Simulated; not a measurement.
**(AlAs)2/(InAs)16 zinc blende (111) superlattice on InAs**

A (111) superlattice of 2 double layers of AlAs and 16 of InAs (both in the zinc blende type), in-plane lattice that of InAs; the cell holds Al2As18In16.

All values below come from PBE (plane waves to 420 eV, PAW). No spin–orbit coupling; PBE gaps are too small against experiment. Its k-point mesh 9×9×1, Fermi–Dirac width 0.01 eV.

The period comes out as 63.52 Å, the in-plane lattice vector comes out as 4.375 Å and the strain of bulk AlAs held on this lattice, in plane and along the normal is +8.01 %, then -3.35 %. The PBE gap of the superlattice over the mesh and listed points off it comes out as under 0.05 eV, a closing that PBE's small gaps can cause.

```
CELL_PARAMETERS angstrom
      4.37499     0.00000     0.00000
     -2.18749     3.78885     0.00000
      0.00000     0.00000    63.51586
ATOMIC_POSITIONS crystal
  Al 0.00000 0.00000 0.99808
  As 0.00000 0.00000 0.03726
  Al 0.33333 0.66667 0.04833
  As 0.33333 0.66667 0.08728
  In 0.66667 0.33333 0.10131
  As 0.66667 0.33333 0.14339
  In 0.00000 0.00000 0.15741
  As 0.00000 0.00000 0.19953
  In 0.33333 0.66667 0.21357
  As 0.33333 0.66667 0.25572
  In 0.66667 0.33333 0.26976
  As 0.66667 0.33333 0.31193
  In 0.00000 0.00000 0.32598
  As 0.00000 0.00000 0.36815
  In 0.33333 0.66667 0.38222
  As 0.33333 0.66667 0.42440
  In 0.66667 0.33333 0.43847
  As 0.66667 0.33333 0.48066
  In 0.00000 0.00000 0.49474
  As 0.00000 0.00000 0.53693
  In 0.33333 0.66667 0.55102
  As 0.33333 0.66667 0.59321
  In 0.66667 0.33333 0.60730
  As 0.66667 0.33333 0.64948
  In 0.00000 0.00000 0.66357
  As 0.00000 0.00000 0.70575
  In 0.33333 0.66667 0.71983
  As 0.33333 0.66667 0.76199
  In 0.66667 0.33333 0.77608
  As 0.66667 0.33333 0.81822
  In 0.00000 0.00000 0.83230
  As 0.00000 0.00000 0.87442
  In 0.33333 0.66667 0.88849
  As 0.33333 0.66667 0.93059
  In 0.66667 0.33333 0.94471
  As 0.66667 0.33333 0.98707
```
